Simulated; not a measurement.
## Enthalpy of formation of rock-salt CdS (high-pressure phase) at several levels of theory

No measured value is used here.

```
level (code)     value (eV/atom)
---------------  ---------------
LDA              -0.562
PBE-D4           -0.604
rVV10                 …
```

Fill in the missing entries.


- rVV10, value (eV/atom): -0.580

PBE-D4: the relaxation could not lower the start's symmetry, so the cell can be a saddle point above a distorted one. Each level is taken at its own relaxed cell. The program's density-functional and Hartree–Fock values are scalar-relativistic unless marked +SOC, with PAW data made under PBE.

Rock-salt CdS is the high-pressure phase; at ambient pressure CdS is wurtzite or zinc blende. The values are static-lattice energies at 0 K, relative to hcp Cd and α-S.
